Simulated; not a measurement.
Worked example: self-consistent single point of CuAu (P4/mmm, 2 atoms in the cell) in the unnamed code

Method: PBE, PAW files (plane waves; the unnamed code).

The input file:

Unnamed-code input:
```yaml
# CuAu
crystal:
  lattice:
    - [2.800000, 0.000000, 0.000000]
    - [0.000000, 2.800000, 0.000000]
    - [0.000000, 0.000000, 3.670000]
  atoms:
    - { symbol: Cu, position: [0.000000, 0.000000, 0.000000] }
    - { symbol: Au, position: [0.500000, 0.500000, 0.500000] }
kpoints:
  mp_grid: { grid: [12, 12, 10] }
hamiltonian:
  xc: pbe
  pseudopotentials: { paw: { folder: ./paw }, kind: paw }
scf:
  occupations: { method: gaussian, width: 0.272 }
output:
  forces: true
  eigenvalues: true
  stress: true
```

Log, with long lists cut:

```
WARN basis.ecutwfc = 420 eV, the default
Pseudopotentials: kind: paw
Pseudopotential: Cu, paw, valence charge 19
Pseudopotential: Au, paw, valence charge 19
Crystal: 2 atoms, lattice volume = 28.773 Å³
Basis set: ecut = 420 eV, 545 PW (Γ), exchange–correlation on 40×40×50 points (8 copies of the dense FFT grid, shifted against one another)
Bands: 23, of which v1, the nominal top of the filled ones, is band 19 counted from 1 (18 counted from 0)
Symmetry: 16 space group operations
Space group: P4/mmm (ITA 123), of the structure as read, at distance tolerance 3.1e-5 Å
k-points: 168 of 1440
Initial density: superposition of atomic densities (chi_scale 0.1, normalization cell, long waves kept (reshape's long-wave potential 0.00 eV rms))
Initial wavefunctions: pseudopotential atomic-orbital guess
Eigensolver: davidson
Functional: x = pbe(κ = 0.804, μ = 0.2195149727645171), c = pbe(β = 0.06672455060314922)
SCF iter   1: F=—  HF=-19779.501267 eV  |F-HF|=—  |Δ(HF+E_count)|=         —  Δρ=1.92e-1  dr2=1.48e1  ethr=3.10e-3  ⟨swp⟩=4.2  Hψ=13726  notcnv=0
all-band conjugate gradients solve this SCF's bands
preconditioner: auto → Kerker (q_TF=auto, 2.858 Å⁻¹)
SCF iter   2: F=—  HF=-19776.837570 eV  |F-HF|=—  |Δ(HF+E_count)|=    2.66e0  Δρ=8.80e-2  dr2=1.43e0  ethr=3.10e-3  ⟨swp⟩=2.7  Hψ=8929  notcnv=0  defer=15
SCF iter   3: F=—  HF=-19776.490476 eV  |F-HF|=—  |Δ(HF+E_count)|=   3.47e-1  Δρ=2.81e-2  dr2=4.36e-1  ethr=3.10e-3  ⟨swp⟩=2.0  Hψ=7285  notcnv=0  defer=17
SCF iter   4: F=—  HF=-19776.476893 eV  |F-HF|=—  |Δ(HF+E_count)|=   1.36e-2  Δρ=2.39e-2  dr2=1.02e-1  ethr=1.15e-3  ⟨swp⟩=2.1  Hψ=5050  notcnv=0  defer=17
SCF iter   5: F=—  HF=-19776.475995 eV  |F-HF|=—  |Δ(HF+E_count)|=   8.98e-4  Δρ=6.07e-3  dr2=4.73e-3  ethr=2.68e-4  ⟨swp⟩=2.0  Hψ=6141  notcnv=0  defer=17
SCF iter   6: F=—  HF=-19776.481485 eV  |F-HF|=—  |Δ(HF+E_count)|=   5.49e-3  Δρ=2.35e-3  dr2=1.58e-3  ethr=1.24e-5  ⟨swp⟩=2.1  Hψ=5583  notcnv=0  defer=17
SCF iter   7: F=—  HF=-19776.482395 eV  |F-HF|=—  |Δ(HF+E_count)|=   9.10e-4  Δρ=6.62e-4  dr2=2.18e-4  ethr=4.16e-6  ⟨swp⟩=2.0  Hψ=5745  notcnv=0  defer=17
SCF iter   8: F=—  HF=-19776.482374 eV  |F-HF|=—  |Δ(HF+E_count)|=   2.13e-5  Δρ=2.87e-4  dr2=1.90e-5  ethr=5.73e-7  ⟨swp⟩=2.2  Hψ=6473  notcnv=0  defer=17
SCF iter   9: F=—  HF=-19776.482391 eV  |F-HF|=—  |Δ(HF+E_count)|=   1.77e-5  Δρ=4.98e-5  dr2=7.46e-7  ethr=4.99e-8  ⟨swp⟩=2.6  Hψ=5962  notcnv=0  defer=17
SCF iter  10: F=-19776.482391 eV  HF=-19776.482391 eV  |F-HF|=1.17e-8  |Δ(HF+E_count)|=   1.83e-7  Δρ=1.77e-5  dr2=6.26e-8  ethr=2.63e-10  ⟨swp⟩=5.5  Hψ=17132  notcnv=0
SCF 1 converged in 10 iterations: F = -19776.482391 eV  dr2 = 6.26e-8
SCF converged after 10 iterations
Free energy (F): -19776.482391 eV
Harris-Foulkes:  -19776.482391 eV  (|F-HF|=1.17e-8)
Internal energy: -19776.460967 eV  (E = F + TS)
E sigma→0 (E₀):  -19776.471679 eV
Entropy (-TS):   -0.021424 eV (-10.712 meV/atom)
Fermi energy:    19.067798 eV
--- Per-component energies (eV) ---
  E_band       = -555.789417
  E_kinetic    = 838.514137
  E_local      = -6307.449712  (includes V_loc(G=0)·N_el)
  E_nonlocal   = 991.706747
  E_hartree    = 2706.680004
  E_xc         = -284.388111
  E_vxc        = -350.743755  (∫ρ·V_xc dr)
  E_paw        = -11548.588814  (= ΣΔE_a)
  E_vpaw       = -1141.195343  (= ΣTr[D̂ρ^β])
  E_aug_tail   = 0.002389  (compensation charges beyond the density's cutoff)
  E_ewald      = -6172.937608
  E_smearing   = -0.021424  (= −TS)
  E_closure    = 0.000000  (closes the sum)
  Σ components = -19776.482391   (vs F -19776.482391, Δ=0.00e0)
--- Forces (eV/Å), atoms counted from 1 ---
  atom   1  Cu    -0.00000000    -0.00000000     0.00000000
  atom   2  Au     0.00000000     0.00000000     0.00000000
  max |Σ_I F_I| component: 1.12e-28 eV/Å
--- Stress (GPa, compression-positive) ---
        7.290762       0.000000       0.000000
        0.000000       7.290762       0.000000
        0.000000       0.000000       5.661027
  P = ⅓ Tr σ = 6.7475 GPa (67.475 kbar)
  The stress holds the Pulay correction. Without it, at fixed plane waves, as pw.x and ABINIT print it: P = 6.6349 GPa
--- Band table (eV; the first three rows and the last of 168) ---
  k-point 0: bands = ["-93.2211", "-86.8939", "-50.6153", "-50.5962", "-50.5962", "-38.2335", "-38.1743", "-38.1743", "9.1610", "12.3698", "12.5217", "14.9659", "14.9659", "16.0543", "16.2169", "16.9222", "17.3863", "17.6128", "17.6128", "21.1378", [...]
  k-point 1: bands = ["-93.2211", "-86.8939", "-50.6153", "-50.5962", "-50.5962", "-38.2341", "-38.1743", "-38.1743", "9.2846", "12.3928", "12.5643", "14.9908", "14.9908", "16.0742", "16.1821", "16.8870", "17.3634", "17.5332", "17.5332", "20.3760", [...]
  k-point 2: bands = ["-93.2212", "-86.8939", "-50.6154", "-50.5962", "-50.5962", "-38.2355", "-38.1743", "-38.1743", "9.6410", "12.4548", "12.6814", "15.0625", "15.0625", "16.0891", "16.1302", "16.7805", "17.2999", "17.3237", "17.3237", "18.8603", [...]
  k-point 167: bands = ["-93.2187", "-86.8811", "-50.6134", "-50.6134", "-50.6124", "-38.3232", "-38.3232", "-38.2096", "12.3708", "13.2573", "13.2573", "15.5197", "15.8505", "15.8505", "15.8707", "16.9152", "17.4401", "17.4431", "24.4451", [...]
```

The run converged in 10 iterations.

The starting cell has typed, rounded lattice constants, without a prior relaxation at this level. Spin-orbit coupling is off. Spin polarisation is off. With a pressure of about 7 GPa the cell is away from its equilibrium volume at this level. The unnamed code's pressure includes its estimate of the finite-basis (Pulay) stress.
